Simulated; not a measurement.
**Amorphous Ti₃₀O₅₇**

It comes from a melt-quench run on a machine-learned potential (CHGNet), relaxed afterwards by DFT. O atoms were pushed apart under 1.9 Å during the dynamics, to hinder bonds among them. The hot cell started wider than the set density and was brought back towards it in steps. It is the lowest in DFT energy of 4 quenches. It is a model cell: composition and starting density were chosen by hand, and all elements were melted together. No dispersion term was used.

The numbers are results of PBE, scalar-relativistic without spin-orbit coupling (plane waves to 420 eV, PAW), not measurements. Geometry, pressure, stress and energy are those of the PBE run. Its sampling: a 2×2×2 Γ-centred mesh; Fermi-Dirac width 0.01 eV; collinear spin, started from moments on atoms (at the end a net moment of 2.0 μB, with unpaired spins of both signs, a broken-symmetry state; no other order was tried). The usual formal charges leave 6 electrons over, so the level spacing at the Fermi energy parts defect or band states and needn't be the band gap. In the spin-polarised cell the level spacing at the Fermi energy can part levels of unlike spin. The spare electrons fill defect levels or the bottom of the conduction band, and the levels at the Fermi energy are partly filled.

| Property | Result |
|---|---|
| Number of atoms in the cell | 87 |
| Density (volume relaxed, without dispersion) | 3.81 g/cm³ |
| Volume per atom | 11.76 Å³ |
| Pressure on a 2×2×2 Γ-centred mesh | 0.3 kbar |
| Largest force and stress component on that mesh (the relaxation ran on the zone centre alone) | 0.18 eV/Å and 0.1 GPa |
| Energy relative to anatase TiO2 + Ti2O3 (R-3c) (lowest mix at this level among the phases computed, not always the ambient ones) | 0.115 eV/atom |
| Level spacing at the Fermi energy on a 2×2×2 Γ-centred mesh (PBE) | within the smearing (under twice its width) |
| Net moment | 2.00 μB (unpaired spins of both signs, a broken-symmetry state) |

Neighbours within Ti-Ti 3.12 Å, Ti-O 2.54 Å, O-O 1.58 Å count as bonded. Two cations that share two anions don't count as bonded, nor two that share one unless they lie closer than Ti-Ti 3.04 Å.

| Quantity | Value |
|---|---|
| Mean coordination of Ti by anions | 5.43 (1 with 4, 15 with 5, 14 with 6); 2 close contacts or bonds to cations besides |
| Mean coordination of O | 2.86 (11 with 2, 43 with 3, 3 with 4) |
| Mean Ti-O bond | 1.977 Å (spread 0.123 Å, 163 counted) |
| Mean Ti-Ti close contact | 3.004 Å (spread 0.000 Å, 1 counted) |

Its density started from a set value of 3.84 g/cm³. The quench (nominally 240 K/ps over its main leg) was far faster than any real one, so the model tends to hold more defects than a real film. A cell of this size samples the disorder only roughly. Volume and shape were free in the relaxation. On a 2×2×2 Γ-centred mesh force components of up to 0.18 eV/Å stay, since the relaxation ran on the zone centre alone.
